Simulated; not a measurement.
## Effect of biaxial strain +1.25 %, plane normal [111], relaxed out of plane on NaI

The parent structure is NaI in the rock salt structure (space group Fm-3m, No. 225; a = 6.5281 Å). Axes: x, y, z lie along the cube axes.

One thing is altered: tensile biaxial strain of 1.25 % in the plane normal to [111], as in epitaxy on a mismatched substrate; the out-of-plane cell vector and the atoms relax.

The values are results of plane-wave PAW DFT at the PBE level (unnamed code 420 eV), no SOC, not measurements. Γ-centred 9×9×9 mesh, Fermi–Dirac width 0.05 eV.

* **Volume per atom**: 35.28 Å³ (base 34.78 Å³)
* **Space group**: R-3m (No. 166) (base Fm-3m (No. 225))
* **Shortest interatomic distance**: 3.280 Å (base 3.264 Å)
* **Energy relative to the base (free energy F)**: +0.8 meV/atom
* **Pressure (mean of the normal stresses, compression positive)**: -0.21 GPa (base 0.01 GPa)
* **Band gap**: 3.48 eV (base 3.58 eV)
* **Gap character**: direct at Γ (base direct at Γ)
* **Electron mass**: 0.27 mₑ (at Γ) (base 0.27 mₑ (at Γ))
* **Valence-band top at Γ (three highest levels, from the VBM)**: 0.00, -0.09, -0.09 eV (base 0.00, 0.00, 0.00 eV)
* **Valley order (the lowest conduction-band minima on the path, energy above the VBM, named in the base's zone)**: Γ 3.48 eV; X along [001] 4.40 eV; L along [111] 4.97 eV (base Γ 3.58 eV; X along ⟨100⟩ 4.48 eV)
* **Out-of-plane strain**: -1.04 %
* **Ratio −ε⊥/ε∥**: 0.83

Final structure (turned so that z lies along the plane normal):

```
NaI
1.0
    4.67376     0.00000     0.00000
    2.33688     4.04759     0.00000
    2.33688    -1.34920     3.72990
Na I
1 1
Cartesian
  0.00000   0.00000   0.00000
  2.33688   1.34920   1.86495
```

With I present, leaving out spin-orbit coupling can change the band edges. Masses are band curvatures over ±0.01 Å⁻¹ around the edge. No phonon test of stability was made. k-point labels follow each cell's own Brillouin zone.
